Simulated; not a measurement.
Starting geometry of a relaxation of a model of amorphous Ge24Se36, as a machine-learned potential (CHGNet) and a short ab initio anneal left it, thermal displacements included (the thermostat lags, so the frame can be far hotter than the set 300 K). It is a model cell: composition and starting density were chosen by hand, and all elements were melted together.

```yaml
crystal:
  lattice:
    - [12.20275, 0.00000, 0.00000]
    - [0.00000, 12.20275, 0.00000]
    - [0.00000, 0.00000, 12.20275]
  atoms:
    - { symbol: Ge, position: [0.82817, 0.70044, 0.72999] }
    - { symbol: Ge, position: [0.29231, 0.50312, 0.85502] }
    - { symbol: Ge, position: [0.99456, 0.75137, 0.41245] }
    - { symbol: Ge, position: [0.73996, 0.57419, 0.11808] }
    - { symbol: Ge, position: [0.86908, 0.13518, 0.66196] }
    - { symbol: Ge, position: [0.34464, 0.88491, 0.00648] }
    - { symbol: Ge, position: [0.30553, 0.78261, 0.29944] }
    - { symbol: Ge, position: [0.96880, 0.00913, 0.83737] }
    - { symbol: Ge, position: [0.92576, 0.28206, 0.92278] }
    - { symbol: Ge, position: [0.20317, 0.50057, 0.37852] }
    - { symbol: Ge, position: [0.58476, 0.47728, 0.85464] }
    - { symbol: Ge, position: [0.62275, 0.55331, 0.53004] }
    - { symbol: Ge, position: [0.56833, 0.99013, 0.43742] }
    - { symbol: Ge, position: [0.42045, 0.40506, 0.40436] }
    - { symbol: Ge, position: [0.31440, 0.87731, 0.57727] }
    - { symbol: Ge, position: [0.44221, 0.27420, 0.91608] }
    - { symbol: Ge, position: [0.26886, 0.13347, 0.41978] }
    - { symbol: Ge, position: [0.97040, 0.44667, 0.12263] }
    - { symbol: Ge, position: [0.66861, 0.90047, 0.92095] }
    - { symbol: Ge, position: [0.84831, 0.03213, 0.41617] }
    - { symbol: Ge, position: [0.00812, 0.32994, 0.49689] }
    - { symbol: Ge, position: [0.67668, 0.39222, 0.34509] }
    - { symbol: Ge, position: [0.12686, 0.76847, 0.82859] }
    - { symbol: Ge, position: [0.71100, 0.99970, 0.15250] }
    - { symbol: Se, position: [0.71933, 0.07869, 0.96069] }
    - { symbol: Se, position: [0.46653, 0.85956, 0.85685] }
    - { symbol: Se, position: [0.17910, 0.59558, 0.72156] }
    - { symbol: Se, position: [0.16755, 0.86825, 0.43137] }
    - { symbol: Se, position: [0.40447, 0.92787, 0.19669] }
    - { symbol: Se, position: [0.21382, 0.30681, 0.52512] }
    - { symbol: Se, position: [0.77866, 0.35051, 0.10386] }
    - { symbol: Se, position: [0.40375, 0.06834, 0.92811] }
    - { symbol: Se, position: [0.41771, 0.72868, 0.46152] }
    - { symbol: Se, position: [0.69291, 0.80686, 0.08399] }
    - { symbol: Se, position: [0.94182, 0.64462, 0.12087] }
    - { symbol: Se, position: [0.57456, 0.12247, 0.28364] }
    - { symbol: Se, position: [0.13943, 0.95438, 0.73067] }
    - { symbol: Se, position: [0.56288, 0.35920, 0.52731] }
    - { symbol: Se, position: [0.62040, 0.28763, 0.81724] }
    - { symbol: Se, position: [0.09096, 0.35884, 0.27361] }
    - { symbol: Se, position: [0.18310, 0.74767, 0.02175] }
    - { symbol: Se, position: [0.71366, 0.85356, 0.72681] }
    - { symbol: Se, position: [0.28008, 0.31725, 0.80665] }
    - { symbol: Se, position: [0.02907, 0.10682, 0.99760] }
    - { symbol: Se, position: [0.07788, 0.60608, 0.53201] }
    - { symbol: Se, position: [0.75179, 0.56922, 0.89945] }
    - { symbol: Se, position: [0.92567, 0.31498, 0.71262] }
    - { symbol: Se, position: [0.39896, 0.22098, 0.28966] }
    - { symbol: Se, position: [0.99808, 0.10764, 0.51280] }
    - { symbol: Se, position: [0.71824, 0.14693, 0.51154] }
    - { symbol: Se, position: [0.54036, 0.53896, 0.31028] }
    - { symbol: Se, position: [0.90362, 0.02094, 0.23096] }
    - { symbol: Se, position: [0.81381, 0.49994, 0.44990] }
    - { symbol: Se, position: [0.24651, 0.64198, 0.19120] }
    - { symbol: Se, position: [0.08920, 0.38255, 0.99107] }
    - { symbol: Se, position: [0.93499, 0.80496, 0.88027] }
    - { symbol: Se, position: [0.41040, 0.05879, 0.55431] }
    - { symbol: Se, position: [0.47936, 0.44427, 0.02094] }
    - { symbol: Se, position: [0.83540, 0.84999, 0.49664] }
    - { symbol: Se, position: [0.46503, 0.59671, 0.75180] }
```

Method: PBE-D3(BJ), scalar-relativistic without spin-orbit coupling, PAW (unnamed code default set, large-core Se) (plane waves to 420 eV). Sampling: one k-point at (1/4, 1/4, 1/4); Fermi-Dirac width 0.05 eV; no spin polarisation. The cell may change its volume and shape.

Cut-offs for bonds: Ge-Ge 2.85 Å, Ge-Se 2.94 Å, Se-Se 2.76 Å.

Task: What does the relaxation do?

Result: The energy falls by 137 meV/atom in 36 steps, and the largest force component goes from 1.53 to 0.016 eV/Å. Self-consistency was reached. The volume changes by -11.2 %, to 1614.1 Å³ (the energy change holds a step of up to some meV/atom where a fresh plane-wave basis is taken at the new cell). Stress components of up to 0.0 GPa stay. Mean coordination at one set of cut-offs (metal atoms count anions alone where O, N, F or Cl are present): Ge 3.46 to 3.71, Se 2.47 to 2.36.

Task: Which 6 atoms move most, and how (Å, apart from the cell's own change and a common shift)?

Result: 
```csv
atom,dx,dy,dz
Ge3,-0.90,-1.37,-0.24
Se26,0.38,-0.71,1.25
Se27,0.36,1.37,0.15
Se59,-0.82,-0.97,-0.26
Se37,0.44,1.21,0.05
Ge22,0.07,-1.25,0.21
```
